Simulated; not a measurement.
A structure of (PbSe)3/(PbTe)1 rock salt (001) superlattice on PbTe off equilibrium:

```xyz
8
Lattice="4.6453 0.0000 0.0000 0.0000 4.6453 0.0000 0.0000 0.0000 12.2437" Properties=species:S:1:pos:R:3 pbc="T T T"
Pb     0.0000     0.0000     0.0000
Se     2.3226     2.3226     0.0000
Pb     2.3226     2.3226     2.9865
Se     0.0000     0.0000     2.9865
Pb     0.0000     0.0000     5.9729
Se     2.3226     2.3226     5.9729
Pb     2.3226     2.3226     9.1083
Te     0.0000     0.0000     9.1083
```

Computed with PBE (plane waves to 420 eV, PAW). Scalar-relativistic, without spin–orbit coupling. Its k-point mesh 7×7×3, Fermi–Dirac width 0.01 eV.

Task: What forces act on the atoms (eV/Å, in the order given), and what is the pressure?

Result: 
| atom | Fx | Fy | Fz |
|---|---|---|---|
| Pb1 | 0.000 | 0.000 | 0.218 |
| Se2 | 0.000 | 0.000 | -0.320 |
| Pb3 | 0.000 | 0.000 | 0.000 |
| Se4 | 0.000 | 0.000 | 0.000 |
| Pb5 | 0.000 | 0.000 | -0.218 |
| Se6 | 0.000 | 0.000 | 0.320 |
| Pb7 | 0.000 | 0.000 | 0.000 |
| Te8 | 0.000 | 0.000 | 0.000 |

Pressure: -1.28 GPa.
